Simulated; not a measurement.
Step 1 of the relaxation of Cu interstitial in zinc-blende ZnSe, charge +1: positions (Å) and forces (eV/Å). Method: PBE, PAW (plane waves to 420 eV). 2×2×2 shifted k-points, no spin polarisation. The relaxation began from host sites, with small random moves. Other starts of this defect can end lower.

```
65
Lattice="11.4690 0.0000 0.0000 0.0000 0.0000 -11.4690 0.0000 11.4690 0.0000" Properties=species:S:1:pos:R:3:forces:R:3 pbc="T T T"
Zn     0.0044    -0.0038     0.0069   -0.0352   -0.0248   -0.0430
Zn     0.0039     2.8753    -2.8686   -0.0447   -0.0438    0.0421
Zn     2.8711     2.8630    -0.0069   -0.0167   -0.0041    0.0235
Zn     2.8686    -0.0059    -2.8739   -0.0261   -0.0421    0.0407
Se     1.4393     4.2967    -1.4392    0.0268    0.0143    0.0197
Se     1.4330     1.4395    -4.2941   -0.1163   -0.2031    0.0654
Se     4.3068     1.4294    -1.4390   -0.1245   -0.1125    0.1096
Se     4.2644     4.2552    -4.2873    0.2975    0.1935   -0.0319
Zn    -0.0073     5.7297     0.0021    0.0271    0.0970   -0.0281
Zn     0.0089     8.6016    -2.8687   -0.0088   -0.0319    0.0872
Zn     2.8670     8.6106    -0.0019   -0.0710   -0.0336    0.0611
Zn     2.8730     5.7391    -2.8621   -0.2956    0.3090    0.2680
Se     1.4283    10.0378    -1.4268    0.0565    0.0162   -0.0709
Se     1.4314     7.1614    -4.3065    0.1147    0.0182    0.0281
Se     4.3075     7.1705    -1.4280   -0.0119   -0.0556   -0.0874
Se     4.3054    10.0340    -4.2932    0.1059    0.1297   -0.1530
Zn     0.0006    -0.0020    -5.7433    0.0210    0.0141    0.0169
Zn    -0.0072     2.8636    -8.5978    0.0670    0.0558    0.0277
Zn     2.8328     2.8363    -5.6963   -0.2854    0.0536   -0.3063
Zn     2.8612     0.0054    -8.6057   -0.3762   -0.3912   -0.3907
Se     1.4358     4.3009    -7.1594    0.0416   -0.0903    0.0077
Se     1.4261     1.4362   -10.0395    0.0780    0.0486    0.0490
Se     4.2613     1.3957    -7.1925    0.3597    0.4215    0.2872
Se     4.2984     4.3012   -10.0267   -0.0831    0.0551   -0.1285
Zn     0.0046     5.7413    -5.7309   -0.0140   -0.0626   -0.0433
Zn     0.0057     8.5964    -8.5973   -0.0075    0.0219   -0.0951
Zn     2.8744     8.6068    -5.7324    0.0089   -0.0166    0.0338
Zn     2.8722     5.7293    -8.5963   -0.0795    0.0577    0.0190
Se     1.4412    10.0306    -7.1680   -0.0271    0.0756    0.0281
Se     1.4324     7.1609   -10.0301    0.0329    0.0030   -0.0466
Se     4.2923     7.1708    -7.1680    0.1871   -0.1454    0.1219
Se     4.3022    10.0404   -10.0281    0.0130   -0.0122    0.0096
Zn     5.7300    -0.0026     0.0073   -0.0021   -0.0049   -0.0062
Zn     5.7316     2.8339    -2.8175   -0.0625    0.2372    0.2880
Zn     8.6033     2.8584    -0.0003   -0.0308    0.0205    0.0032
Zn     8.6054    -0.0053    -2.8609    0.2851   -0.3097    0.2579
Se     7.1592     4.3002    -1.4325    0.0238   -0.0345   -0.0437
Se     7.1098     1.4208    -4.3069    0.4200   -0.0498    0.3110
Se    10.0276     1.4306    -1.4370    0.0178    0.0596   -0.0799
Se    10.0411     4.3050    -4.2952   -0.2522   -0.1238   -0.1623
Zn     5.7284     5.7396     0.0042   -0.0059   -0.0387   -0.0113
Zn     5.7415     8.5981    -2.8716   -0.0984    0.0469    0.0402
Zn     8.5973     8.6040     0.0075    0.1209   -0.0094   -0.0394
Zn     8.5994     5.7261    -2.8696    0.0340    0.0463    0.0424
Se     7.1595    10.0330    -1.4331    0.0141    0.0689   -0.0574
Se     7.1627     7.1748    -4.2982    0.0983   -0.1120   -0.0057
Se    10.0318     7.1677    -1.4419   -0.0226   -0.0035    0.0562
Se    10.0441    10.0356    -4.2988   -0.1383    0.0520   -0.0804
Zn     5.7863     0.0129    -5.7618   -0.4924   -0.5804   -0.0460
Zn     5.7145     2.9234    -8.6085   -0.0675   -0.4742   -0.4432
Zn     8.5430     2.8619    -5.7238    0.7062    0.0719   -0.0401
Zn     8.6058    -0.0054    -8.6077    0.0212    0.0416   -0.0101
Se     7.1201     4.3302    -7.1889    0.4331   -0.0910   -0.0726
Se     7.1665     1.4284   -10.0425   -0.0909    0.1531    0.2158
Se    10.0326     1.4415    -7.1648   -0.2199    0.0354    0.0989
Se    10.0356     4.2921   -10.0336   -0.1356    0.0188    0.0714
Zn     5.7937     5.7290    -5.7261   -0.5332    0.5628    0.1391
Zn     5.7422     8.6010    -8.5972   -0.1129   -0.0045    0.0129
Zn     8.6038     8.5962    -5.7413    0.0232    0.0565    0.0314
Zn     8.5945     5.7383    -8.5980    0.4028    0.2972   -0.3997
Se     7.1632    10.0422    -7.1649    0.1453   -0.0542   -0.0704
Se     7.1601     7.1652   -10.0326    0.0224   -0.0303    0.0533
Se    10.0302     7.1609    -7.1696   -0.0538   -0.0321    0.0441
Se    10.0414    10.0420   -10.0360   -0.0414   -0.0920    0.0456
Cu     5.7824     2.9017    -5.7237   -0.2214   -0.0386   -0.0643
```

The cell's energy here lies 0.35 eV above the relaxed end, reached after 4 steps.
